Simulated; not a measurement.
# AlAs, response to strain

Start from AlAs in the zinc blende structure (space group F-43m, No. 216).

```
AlAs
1.0
    0.00000     2.86406     2.86406
    2.86406     0.00000     2.86406
    2.86406     2.86406     0.00000
As Al
1 1
Cartesian
  4.29609   4.29609   4.29609
  0.00000   0.00000   0.00000
```

Cartesian axes are those of the cell as printed.

Strains are applied to the cell and any free atomic positions relax; under biaxial strain the out-of-plane vector relaxes too.

Levels (PAW, earlier PAW set): PBE (420 eV, scalar-relativistic without spin-orbit coupling); PBEsol (420 eV, spin-orbit coupling left out).

The base cell above is that of PBE; each level relaxes its own structures.

Notes on the quantities. pressure: mean of the normal stresses, compression positive.

| case | pressure, PBE | pressure, PBEsol |
|---|---|---|
| biaxial strain −4.90 %, plane normal [001], relaxed out of plane | 40.9 kbar | 41.4 kbar |
| biaxial strain −4.02 %, plane normal [001], relaxed out of plane | 32.6 kbar | 33.0 kbar |
| biaxial strain +0.38 %, plane normal [001], relaxed out of plane | -2.7 kbar | -2.7 kbar |
| biaxial strain +1.21 %, plane normal [001], relaxed out of plane | -8.3 kbar | -8.3 kbar |
| biaxial strain +1.66 %, plane normal [001], relaxed out of plane | -11.2 kbar | -11.2 kbar |
| biaxial strain −4.64 %, plane normal [111], relaxed out of plane | 54.5 kbar | 55.9 kbar |
| isotropic strain +2.38 % | -40.6 kbar | -43.7 kbar |
| tensor shear ε_xz = −3.35 % | 0.8 kbar | 0.6 kbar |
| strain tensor (xx, yy, zz, yz, xz, xy) = (+1.44, +0.47, −0.44, +0.48, +0.60, −0.40) % | -9.5 kbar | -10.1 kbar |
| strain tensor (xx, yy, zz, yz, xz, xy) = (+1.63, +2.45, +0.69, −0.32, +1.10, +1.36) % | -28.4 kbar | -30.6 kbar |
| strain tensor (xx, yy, zz, yz, xz, xy) = (−0.54, −0.51, +1.19, +0.15, +0.10, −0.54) % | -0.9 kbar | -0.9 kbar |
| tensor shear ε_xz = +0.79 % | 0.1 kbar | 0.1 kbar |

The two levels differ by at most about 3.1 kbar. They put the cases in the same order.

Stability against distortions was not tested.
